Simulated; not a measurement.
Start of a relaxation of (GaSb)14/(HgSe)4 zinc blende (110) superlattice on HgSe:

```yaml
crystal:
  lattice:
    - [4.42790, 0.00000, 0.00000]
    - [0.00000, 6.25722, 0.00000]
    - [0.00000, 0.00000, 39.34766]
  atoms:
    - { symbol: Ga, position: [0.00000, 0.00000, 0.00000] }
    - { symbol: Sb, position: [0.50000, 0.25000, 0.00000] }
    - { symbol: Ga, position: [0.50000, 0.50000, 0.05535] }
    - { symbol: Sb, position: [0.00000, 0.75000, 0.05535] }
    - { symbol: Ga, position: [0.00000, 0.00000, 0.11070] }
    - { symbol: Sb, position: [0.50000, 0.25000, 0.11070] }
    - { symbol: Ga, position: [0.50000, 0.50000, 0.16606] }
    - { symbol: Sb, position: [0.00000, 0.75000, 0.16606] }
    - { symbol: Ga, position: [0.00000, 0.00000, 0.22141] }
    - { symbol: Sb, position: [0.50000, 0.25000, 0.22141] }
    - { symbol: Ga, position: [0.50000, 0.50000, 0.27676] }
    - { symbol: Sb, position: [0.00000, 0.75000, 0.27676] }
    - { symbol: Ga, position: [0.00000, 0.00000, 0.33211] }
    - { symbol: Sb, position: [0.50000, 0.25000, 0.33211] }
    - { symbol: Ga, position: [0.50000, 0.50000, 0.38747] }
    - { symbol: Sb, position: [0.00000, 0.75000, 0.38747] }
    - { symbol: Ga, position: [0.00000, 0.00000, 0.44282] }
    - { symbol: Sb, position: [0.50000, 0.25000, 0.44282] }
    - { symbol: Ga, position: [0.50000, 0.50000, 0.49817] }
    - { symbol: Sb, position: [0.00000, 0.75000, 0.49817] }
    - { symbol: Ga, position: [0.00000, 0.00000, 0.55352] }
    - { symbol: Sb, position: [0.50000, 0.25000, 0.55352] }
    - { symbol: Ga, position: [0.50000, 0.50000, 0.60888] }
    - { symbol: Sb, position: [0.00000, 0.75000, 0.60888] }
    - { symbol: Ga, position: [0.00000, 0.00000, 0.66423] }
    - { symbol: Sb, position: [0.50000, 0.25000, 0.66423] }
    - { symbol: Ga, position: [0.50000, 0.50000, 0.71958] }
    - { symbol: Sb, position: [0.00000, 0.75000, 0.71958] }
    - { symbol: Hg, position: [0.00000, 0.00000, 0.77539] }
    - { symbol: Se, position: [0.50000, 0.25000, 0.77539] }
    - { symbol: Hg, position: [0.50000, 0.50000, 0.83166] }
    - { symbol: Se, position: [0.00000, 0.75000, 0.83166] }
    - { symbol: Hg, position: [0.00000, 0.00000, 0.88792] }
    - { symbol: Se, position: [0.50000, 0.25000, 0.88792] }
    - { symbol: Hg, position: [0.50000, 0.50000, 0.94419] }
    - { symbol: Se, position: [0.00000, 0.75000, 0.94419] }
```

All values below come from PBE (plane waves to 420 eV, PAW). Spin–orbit coupling is left out. Its k-point mesh 7×5×1, Fermi–Dirac width 0.01 eV.

Held fixed: cell quantities a, b, angles; free forces relaxed under 0.02 eV/Å.

### Question
What does it relax into, and how much energy is released?

### Answer
The energy falls by 0.374 eV, and the end has space group Pmn2_1, which the start had and the run cannot lower.

```yaml
crystal:
  lattice:
    - [4.42790, 0.00000, 0.00000]
    - [0.00000, 6.25722, 0.00000]
    - [0.00000, 0.00000, 39.47160]
  atoms:
    - { symbol: Ga, position: [0.00000, 0.99299, 0.99831] }
    - { symbol: Sb, position: [0.50000, 0.23666, 0.00061] }
    - { symbol: Ga, position: [0.50000, 0.48665, 0.05556] }
    - { symbol: Sb, position: [0.00000, 0.73495, 0.05367] }
    - { symbol: Ga, position: [0.00000, 0.98689, 0.10936] }
    - { symbol: Sb, position: [0.50000, 0.23565, 0.11077] }
    - { symbol: Ga, position: [0.50000, 0.48747, 0.16602] }
    - { symbol: Sb, position: [0.00000, 0.73622, 0.16519] }
    - { symbol: Ga, position: [0.00000, 0.98722, 0.22078] }
    - { symbol: Sb, position: [0.50000, 0.23600, 0.22136] }
    - { symbol: Ga, position: [0.50000, 0.48742, 0.27676] }
    - { symbol: Sb, position: [0.00000, 0.73614, 0.27638] }
    - { symbol: Ga, position: [0.00000, 0.98738, 0.33188] }
    - { symbol: Sb, position: [0.50000, 0.23607, 0.33220] }
    - { symbol: Ga, position: [0.50000, 0.48738, 0.38770] }
    - { symbol: Sb, position: [0.00000, 0.73607, 0.38738] }
    - { symbol: Ga, position: [0.00000, 0.98742, 0.44282] }
    - { symbol: Sb, position: [0.50000, 0.23614, 0.44320] }
    - { symbol: Ga, position: [0.50000, 0.48722, 0.49880] }
    - { symbol: Sb, position: [0.00000, 0.73600, 0.49822] }
    - { symbol: Ga, position: [0.00000, 0.98747, 0.55356] }
    - { symbol: Sb, position: [0.50000, 0.23622, 0.55439] }
    - { symbol: Ga, position: [0.50000, 0.48689, 0.61022] }
    - { symbol: Sb, position: [0.00000, 0.73565, 0.60881] }
    - { symbol: Ga, position: [0.00000, 0.98665, 0.66402] }
    - { symbol: Sb, position: [0.50000, 0.23495, 0.66592] }
    - { symbol: Ga, position: [0.50000, 0.49299, 0.72127] }
    - { symbol: Sb, position: [0.00000, 0.73666, 0.71897] }
    - { symbol: Hg, position: [0.00000, 0.02235, 0.77225] }
    - { symbol: Se, position: [0.50000, 0.29231, 0.77535] }
    - { symbol: Hg, position: [0.50000, 0.56101, 0.83100] }
    - { symbol: Se, position: [0.00000, 0.80661, 0.83275] }
    - { symbol: Hg, position: [0.00000, 0.06101, 0.88858] }
    - { symbol: Se, position: [0.50000, 0.30661, 0.88683] }
    - { symbol: Hg, position: [0.50000, 0.52235, 0.94733] }
    - { symbol: Se, position: [0.00000, 0.79231, 0.94424] }
```
